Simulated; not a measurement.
Consider ZnGeP$_{2}$ in the chalcopyrite structure (space group I-42d, No. 122).

```
ZnGeP2
1.0
   -2.74998     2.74998     5.42257
    2.74998    -2.74998     5.42257
    2.74998     2.74998    -5.42257
Zn Ge P
2 2 4
Direct
  0.75000   0.25000   0.50000
  0.00000   0.00000   0.00000
  0.25000   0.75000   0.50000
  0.50000   0.50000   0.00000
  0.12831   0.12500   0.50331
  0.62169   0.62500   0.49669
  0.37500   0.87169   0.99669
  0.87500   0.37831   0.00331
```

Cartesian axes are those of the cell as printed.

All numbers come from PBE, PAW, 420 eV (no spin-orbit coupling), earlier PAW set.

Modification: the cell is compressed by 4.66 % along x with no lateral relaxation; the atoms relax in the strained cell.

Predict the stress tensor and what it implies for the stiffness.

Stress of the strained cell less that of the base (GPa, compression positive):
```
   5.94    0.00    0.00
   0.00    2.87    0.00
   0.00    0.00    2.92
```

Then −Δσ_ii/ε with ε = -0.0466 gives secant stiffness values (nonlinear terms included at this strain): C11 ≈ 127 GPa, C12 ≈ 61 GPa and C13 ≈ 63 GPa.

As a check, the harmonic strain energy −½ V₀ Δσ:ε is 18 meV/atom; the computed energy rise is 17 meV/atom.

Stability against distortions was not tested.
